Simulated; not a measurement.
Consider MoSi$_{2}$ (space group I4/mmm, No. 139; a = 3.2017 Å, c = 7.8186 Å). Axes: x, y, z lie along a, b, c of the conventional cell.

Level of theory: r2SCAN/PAW, spin-orbit coupling left out.

One change was made to it. Results:

```json
[
 {"quantity": "energy relative to the base (free energy F)", "base": "0 meV/atom", "after": "+3.4 meV/atom"},
 {"quantity": "space group", "base": "I4/mmm (No. 139)", "after": "C2/m (No. 12)"},
 {"quantity": "largest internal atomic displacement", "base": "–", "after": "0.003 Å"},
 {"quantity": "volume per atom", "base": "13.36 Å³", "after": "13.36 Å³"},
 {"quantity": "pressure", "base": "0.0 GPa", "after": "0.1 GPa"}
]
```

Which of these changes matches the shifts?
A. isotropic strain −0.81 %
B. tensor shear ε_yz = +0.98 %
C. uniaxial strain ε_xx = −1.64 %

B, tensor shear ε_yz = +0.98 %. For comparison, the energy relative to the base in the other runs: isotropic strain −0.81 % gives +5.6 meV/atom; uniaxial strain ε_xx = −1.64 % gives +4.8 meV/atom.

The k-mesh was 14×14×14 (Γ-centred) for the three-atom primitive cell. Each relaxation kept the symmetry of its starting cell; stability was not tested.
